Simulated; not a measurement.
Cell and atoms of molten hafnium silicate (Hf18O38Si): The frame is taken from the liquid, at a set temperature of 3300 K (mean kinetic temperature of the stretch 3754 K), run with the CHGNet potential and a short-range wall. O atoms were pushed apart under 1.9 Å during the dynamics, to hinder bonds among them. The volume is set by the preparation, not predicted. It is a model cell: composition and starting density were chosen by hand, and all elements were melted together. The stretch lasted under a few ps.

```
Hf18O38Si
1.0
    9.05510     0.00000     0.00000
    0.00000     9.05510     0.00000
    0.00000     0.00000     9.05510
Hf O Si
18 38 1
Direct
  0.26272   0.12680   0.12839
  0.19562   0.91767   0.79904
  0.95902   0.31568   0.63980
  0.04409   0.76888   0.16932
  0.60393   0.38435   0.69057
  0.78593   0.30366   0.06913
  0.15990   0.63582   0.57847
  0.46643   0.56647   0.38786
  0.70441   0.23466   0.36641
  0.99893   0.96107   0.45169
  0.81742   0.63115   0.91850
  0.10746   0.37009   0.30190
  0.49656   0.75435   0.79493
  0.43616   0.39890   0.02011
  0.14771   0.51374   0.94273
  0.34616   0.21044   0.57725
  0.47402   0.91852   0.49010
  0.58018   0.87947   0.13090
  0.78491   0.56382   0.10727
  0.21916   0.32666   0.01267
  0.21107   0.70057   0.77848
  0.63011   0.73960   0.96303
  0.50439   0.56112   0.15837
  0.30964   0.98739   0.61777
  0.99484   0.20887   0.14351
  0.04061   0.19678   0.49589
  0.13963   0.99937   0.02717
  0.82458   0.83275   0.15800
  0.79374   0.04406   0.93627
  0.33978   0.09986   0.83659
  0.59585   0.77539   0.33142
  0.64062   0.45672   0.45771
  0.12138   0.92206   0.27369
  0.83361   0.06096   0.37618
  0.41075   0.01369   0.24081
  0.00677   0.74568   0.48256
  0.51658   0.19665   0.46926
  0.40969   0.38842   0.69753
  0.24760   0.59707   0.37014
  0.97202   0.93739   0.69968
  0.65723   0.56668   0.79145
  0.62686   0.34448   0.92220
  0.39728   0.84502   0.97245
  0.98131   0.47713   0.43608
  0.46962   0.16395   0.04229
  0.74619   0.24335   0.57866
  0.99907   0.15762   0.78411
  0.01066   0.78610   0.95291
  0.14578   0.43387   0.65258
  0.41760   0.70284   0.56002
  0.62976   0.93218   0.62219
  0.15890   0.56860   0.14849
  0.91456   0.44122   0.88401
  0.38685   0.58746   0.89838
  0.60839   0.35100   0.19003
  0.27990   0.26976   0.35495
  0.94316   0.98059   0.87506
```

Calculation: PBE, scalar-relativistic without spin-orbit coupling (plane waves to 420 eV, PAW). Sampling: the zone centre alone; Fermi-Dirac width 0.1 eV; no spin polarisation.

Q: What static pressure (without the ions' kinetic part) does the frame have on this sampling and cutoff?

A: 9.53 GPa

Q: Give the forces on the atoms.

A: 
```csv
atom,Fx,Fy,Fz
Hf1,2.49,-0.46,0.06
Hf2,2.97,4.04,4.05
Hf3,-0.95,-0.28,2.75
Hf4,-4.50,-0.64,-0.17
Hf5,7.14,-0.17,-0.11
Hf6,1.07,1.20,-3.67
Hf7,0.80,-2.08,-4.11
Hf8,2.94,2.22,-5.19
Hf9,-0.71,1.48,1.73
Hf10,-0.51,1.39,1.52
Hf11,0.08,3.53,1.93
Hf12,-3.74,2.71,-0.79
Hf13,0.04,-0.85,1.98
Hf14,4.57,0.56,1.47
Hf15,0.30,0.98,-3.38
Hf16,-5.64,0.92,2.77
Hf17,3.24,-1.97,-3.95
Hf18,0.55,-1.01,-0.13
O19,1.85,-3.49,1.07
O20,0.43,0.45,0.20
O21,-0.91,0.83,-0.50
O22,0.91,2.25,0.19
O23,-2.92,0.68,1.94
O24,-1.72,-0.91,-2.70
O25,-0.70,3.45,2.13
O26,2.93,-2.50,-2.58
O27,-2.85,-2.87,-4.64
O28,1.41,0.25,0.73
O29,-1.17,0.05,1.59
O30,-1.35,0.44,-1.93
O31,-2.57,0.53,0.63
O32,-0.66,-0.14,1.55
O33,1.79,3.11,3.49
O34,-2.39,-0.31,-1.35
O35,1.72,-2.51,2.87
O36,-0.67,1.02,-0.20
O37,-0.08,-2.46,0.03
O38,-5.02,-1.19,-1.08
O39,0.05,-1.49,2.19
O40,1.03,-3.61,-0.34
O41,-0.85,1.06,-4.32
O42,1.27,-0.77,-2.52
O43,-0.35,1.28,-1.01
O44,-0.69,-1.44,0.02
O45,-1.34,0.82,0.65
O46,2.28,0.74,2.87
O47,0.72,1.47,1.74
O48,-0.93,-0.47,-3.31
O49,0.48,-0.10,1.92
O50,-0.47,1.17,1.86
O51,-1.29,-1.11,1.19
O52,-2.16,-0.27,-1.57
O53,2.68,-1.31,-0.98
O54,-1.14,-3.96,0.91
O55,2.76,-3.68,1.94
O56,1.63,-0.82,0.36
Si57,-1.84,4.24,0.19
```
(forces in eV/Å)
